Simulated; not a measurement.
Input and output of a relaxation of cell and atoms for NiO2 (P6_3/mmc, 6 atoms in the cell).

Method: PBEsol, PAW files made with PBE (plane waves).

```yaml
crystal:
  lattice:
    - [2.91215, 0.00000, 0.00000]
    - [-1.45608, 2.52200, 0.00000]
    - [0.00000, 0.00000, 10.55527]
  atoms:
    - { symbol: Ni, position: [0.00000, 0.00000, 0.00000], spin: 2.0 }
    - { symbol: Ni, position: [0.00000, 0.00000, 0.50000], spin: 2.0 }
    - { symbol: O, position: [0.66667, 0.33333, 0.08908] }
    - { symbol: O, position: [0.33333, 0.66667, 0.91092] }
    - { symbol: O, position: [0.33333, 0.66667, 0.58908] }
    - { symbol: O, position: [0.66667, 0.33333, 0.41092] }
```
(The spins are starting values, not results.)

Reference input (self-consistent single point, DFT, PBEsol, plane waves, PAW files made with PBE): kpoints.mp_grid.grid = 10 10 3; hamiltonian.xc = pbesol; hamiltonian.pseudopotentials = {kind: paw} (the program's default PAW files); magnetization.spin_polarized = true; scf.occupations.method = fermi_dirac; scf.occupations.width = 0.1 eV. This run's input differs from it in these lines:

```diff
@@ -21,2 +21,4 @@
   occupations: { method: fermi_dirac, width: 0.1 eV }
+relax:
+  cell: {}
 output:
```

The program printed (abridged):

```
   [... SCF lines of the steps left out ...]
relax step   1: F+E_penalty+E_count = -13847.24328047 eV  Δ(F+E_penalty+E_count) = +0.000e0 eV  max|allowed force component| = 1.032e0 eV/Å  Δτ_max = 0.0000 Å  P = -15.167 GPa  Ω = 77.522 Å³  (15 SCF iters, dr2 threshold 1.00e-7 eV, accepted)
relax step   2: F+E_penalty+E_count = -13847.56845956 eV  Δ(F+E_penalty+E_count) = -3.252e-1 eV  max|allowed force component| = 7.361e-1 eV/Å  Δτ_max = 0.0081 Å  P = -8.862 GPa  Ω = 73.833 Å³  energy of the carried Pulay correction = +9.960e-3 eV  [...]
   [... lines left out ...]
relax step  12: F+E_penalty+E_count = -13847.68657866 eV  Δ(F+E_penalty+E_count) = +3.824e-4 eV  max|allowed force component| = 3.605e-4 eV/Å  Δτ_max = 0.0015 Å  P = +0.007 GPa  Ω = 73.255 Å³  energy of the carried Pulay correction = -1.247e-3 eV  [...]
relax step  13: F+E_penalty+E_count = -13847.68781141 eV  Δ(F+E_penalty+E_count) = -1.233e-3 eV  max|allowed force component| = 3.967e-4 eV/Å  Δτ_max = 0.0000 Å  P = +0.019 GPa  Ω = 73.255 Å³  stress off target by 4.36e-2 GPa  SCF on the basis [...]
basis re-selected at this cell: Δ(F+E_penalty+E_count) = -1.233e-3 eV, ΔP = +0.012 GPa vs the last step
the relaxation is at rest under the 24 symmetry operations that the run kept from its start: a minimum is not shown …
the relaxation's final electronic state is not compared with the one that a single-point calculation of its input finds at the relaxed geometry …
Magnetization: 0.0000 μB (30.0000 up, 30.0000 down)
   [... lines left out ...]
Absolute magnetization: 0.0000 μB (∫|ρ↑−ρ↓|, with the PAW one-centre terms)
Free energy (F): -13847.687811 eV
Fermi energy:    5.464856 eV
  cell:  # Å, volume = 73.2550 Å³
   [... lines left out ...]
    - { symbol: O, position: [0.6666666666666667, 0.33333333333333337, 0.08549966604733389] }
    - { symbol: O, position: [0.33333333333333337, 0.6666666666666667, 0.9145003339526661] }
    - { symbol: O, position: [0.33333333333333337, 0.6666666666666667, 0.5854996660473337] }
    - { symbol: O, position: [0.6666666666666667, 0.33333333333333337, 0.41450033395266633] }
```

The run converged. 

Summary of the result:
| Item | Value |
|---|---|
| Free energy E − TS (on the zero of these files) | -13847.6878 eV |
| Pressure | 0.02 GPa |
| Size of the cell's spin moment | 0.00 μB |
| Final cell | a = 2.784 Å, b = 2.784 Å, c = 10.916 Å, α = 90.00°, β = 90.00°, γ = 120.00° |
| Final volume per atom | 12.21 Å³ |
| Relaxation steps | 13 |

The starting cell comes from a database of computed structures (which also holds hypothetical and non-ambient phases and stackings), without a prior relaxation at this level. The starting moments vanished: the run ended non-magnetic, which need not be the lowest state. The program warned that a starting moment was not kept. The relaxation keeps the symmetry of its start, so its end need not be a minimum. The program's pressure includes its estimate of the finite-basis (Pulay) stress.

Cost on one core of a shared machine: roughly 2 min.

Keys are those of the program.
